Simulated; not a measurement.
Start from YN in the rock salt structure (space group Fm-3m, No. 225; a = 4.8562 Å). Axes: x, y, z lie along the cube axes.

Calculations: DFT with PBEsol, PAW potentials and a 420 eV plane-wave cutoff, no SOC.

Perturbation: the cell is stretched by 2.60 % along y with no lateral relaxation, atoms relaxed at fixed cell.

Predict the stress tensor and what it implies for the stiffness.

Stress of the strained cell less that of the base (GPa, compression positive):
```
  -2.05    0.00    0.00
   0.00   -7.70    0.00
   0.00    0.00   -2.05
```

Then −Δσ_ii/ε with ε = 0.0260 gives secant stiffness values (nonlinear terms included at this strain): C22 ≈ 296 GPa, C12 ≈ 79 GPa and C23 ≈ 79 GPa.

As a check, the harmonic strain energy −½ V₀ Δσ:ε is 8.9 meV/atom; the computed energy rise is 9.4 meV/atom.

Whether these cells are dynamically stable was not tested. The base started in P3_121 and relaxed to Fm-3m at this level.
